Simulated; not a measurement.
Consider interstitial H in wurtzite AlN strained by -1.5 % along x and y, z held, charge state +1. All values below come from PBE, PAW (plane waves to 420 eV).

Settings: 72 host sites, the strained lattice (strain from the relaxed PBE one, atoms relaxed), a 2×2×2 k-point mesh shifted by half a step along c, smearing 0.01 eV, spin-restricted, no image-charge correction. No zero-point or tunnelling terms. The charge state is imposed; whether it is stable for some Fermi level was not computed. Sites that were not tried may lie lower.

Relaxed starting cell (atoms counted from 1):

```yaml
crystal:
  lattice:
    - [9.24990, 0.00000, 0.00000]
    - [-4.62495, 8.01065, 0.00000]
    - [0.00000, 0.00000, 10.03632]
  atoms:
    - { symbol: Al, position: [0.23358, 0.12592, 0.25743] }
    - { symbol: Al, position: [0.22239, 0.11277, 0.74833] }
    - { symbol: Al, position: [0.22095, 0.44583, 0.24905] }
    - { symbol: Al, position: [0.22151, 0.44475, 0.74920] }
    - { symbol: Al, position: [0.22179, 0.77702, 0.24924] }
    - { symbol: Al, position: [0.22242, 0.77653, 0.74733] }
    - { symbol: Al, position: [0.55654, 0.11206, 0.24999] }
    - { symbol: Al, position: [0.55514, 0.11095, 0.74943] }
    - { symbol: Al, position: [0.55424, 0.44471, 0.24970] }
    - { symbol: Al, position: [0.55440, 0.44460, 0.75012] }
    - { symbol: Al, position: [0.55309, 0.77802, 0.24903] }
    - { symbol: Al, position: [0.55421, 0.77746, 0.74919] }
    - { symbol: Al, position: [0.88786, 0.11107, 0.25093] }
    - { symbol: Al, position: [0.88799, 0.11098, 0.74989] }
    - { symbol: Al, position: [0.88687, 0.44231, 0.25002] }
    - { symbol: Al, position: [0.88801, 0.44382, 0.74942] }
    - { symbol: Al, position: [0.87298, 0.76523, 0.25752] }
    - { symbol: Al, position: [0.88622, 0.77660, 0.74834] }
    - { symbol: Al, position: [0.10958, 0.22364, 0.50094] }
    - { symbol: Al, position: [0.11096, 0.22259, 0.99815] }
    - { symbol: Al, position: [0.10930, 0.55562, 0.49874] }
    - { symbol: Al, position: [0.10965, 0.55384, 0.99831] }
    - { symbol: Al, position: [0.10952, 0.88949, 0.50218] }
    - { symbol: Al, position: [0.11270, 0.88636, 0.98337] }
    - { symbol: Al, position: [0.44577, 0.22349, 0.50173] }
    - { symbol: Al, position: [0.44465, 0.22236, 0.99862] }
    - { symbol: Al, position: [0.44308, 0.55586, 0.49947] }
    - { symbol: Al, position: [0.44364, 0.55536, 0.99912] }
    - { symbol: Al, position: [0.44331, 0.88966, 0.49872] }
    - { symbol: Al, position: [0.44511, 0.88930, 0.99831] }
    - { symbol: Al, position: [0.77695, 0.22197, 0.50022] }
    - { symbol: Al, position: [0.77733, 0.22166, 0.99899] }
    - { symbol: Al, position: [0.77548, 0.55319, 0.50173] }
    - { symbol: Al, position: [0.77669, 0.55439, 0.99860] }
    - { symbol: Al, position: [0.77530, 0.88939, 0.50096] }
    - { symbol: Al, position: [0.77641, 0.88803, 0.99814] }
    - { symbol: N, position: [0.22216, 0.11208, 0.44215] }
    - { symbol: N, position: [0.22218, 0.11103, 0.93831] }
    - { symbol: N, position: [0.22079, 0.44496, 0.43798] }
    - { symbol: N, position: [0.22154, 0.44406, 0.93902] }
    - { symbol: N, position: [0.21932, 0.77961, 0.43645] }
    - { symbol: N, position: [0.22345, 0.77551, 0.93735] }
    - { symbol: N, position: [0.55488, 0.11166, 0.43879] }
    - { symbol: N, position: [0.55507, 0.11084, 0.93888] }
    - { symbol: N, position: [0.55431, 0.44467, 0.43877] }
    - { symbol: N, position: [0.55467, 0.44437, 0.93944] }
    - { symbol: N, position: [0.55398, 0.77817, 0.43797] }
    - { symbol: N, position: [0.55492, 0.77745, 0.93901] }
    - { symbol: N, position: [0.88812, 0.11084, 0.43938] }
    - { symbol: N, position: [0.88858, 0.11039, 0.93955] }
    - { symbol: N, position: [0.88730, 0.44404, 0.43880] }
    - { symbol: N, position: [0.88811, 0.44388, 0.93887] }
    - { symbol: N, position: [0.88689, 0.77680, 0.44218] }
    - { symbol: N, position: [0.88801, 0.77687, 0.93831] }
    - { symbol: N, position: [0.11111, 0.22077, 0.18922] }
    - { symbol: N, position: [0.11014, 0.22251, 0.68945] }
    - { symbol: N, position: [0.10902, 0.55773, 0.18814] }
    - { symbol: N, position: [0.11007, 0.55529, 0.68777] }
    - { symbol: N, position: [0.10340, 0.89563, 0.18481] }
    - { symbol: N, position: [0.11029, 0.88870, 0.69100] }
    - { symbol: N, position: [0.44615, 0.22326, 0.18861] }
    - { symbol: N, position: [0.44443, 0.22261, 0.68980] }
    - { symbol: N, position: [0.44314, 0.55582, 0.18878] }
    - { symbol: N, position: [0.44346, 0.55551, 0.68876] }
    - { symbol: N, position: [0.44111, 0.88988, 0.18815] }
    - { symbol: N, position: [0.44366, 0.88889, 0.68775] }
    - { symbol: N, position: [0.77769, 0.22118, 0.18862] }
    - { symbol: N, position: [0.77708, 0.22187, 0.68919] }
    - { symbol: N, position: [0.77569, 0.55273, 0.18862] }
    - { symbol: N, position: [0.77638, 0.55457, 0.68980] }
    - { symbol: N, position: [0.77823, 0.88780, 0.18923] }
    - { symbol: N, position: [0.77645, 0.88881, 0.68945] }
    - { symbol: H, position: [0.04084, 0.95741, 0.15342] }
```
Cell charge +1.

End state 1 differs by these moves (Å; atoms that move under 0.08 Å are left out):

```json
[
 {"atom": "2", "element": "Al", "Δx": "0.00", "Δy": "0.10", "Δz": "-0.06"},
 {"atom": "5", "element": "Al", "Δx": "0.04", "Δy": "-0.02", "Δz": "0.08"},
 {"atom": "6", "element": "Al", "Δx": "0.08", "Δy": "-0.05", "Δz": "-0.05"},
 {"atom": "17", "element": "Al", "Δx": "0.03", "Δy": "0.07", "Δz": "0.00"},
 {"atom": "18", "element": "Al", "Δx": "-0.09", "Δy": "-0.05", "Δz": "-0.06"},
 {"atom": "24", "element": "Al", "Δx": "-0.03", "Δy": "0.02", "Δz": "-0.66"},
 {"atom": "41", "element": "N", "Δx": "0.03", "Δy": "-0.02", "Δz": "0.10"},
 {"atom": "59", "element": "N", "Δx": "0.09", "Δy": "-0.05", "Δz": "0.30"},
 {"atom": "60", "element": "N", "Δx": "0.00", "Δy": "0.00", "Δz": "0.14"},
 {"atom": "73", "element": "H", "Δx": "0.95", "Δy": "-0.55", "Δz": "-0.40"}
]
```

**Question.** What forward and backward barriers to end state 1 does PBE, PAW give?

**Answer.** forward 0.099 eV, backward 0.12 eV; at the saddle point atom 73 has neighbours Al at 1.90, Al at 2.11, Al at 2.12; N at 1.03 Å. The saddle point's order was not checked, and it lies on a symmetry element of the cell, where a band can be held.
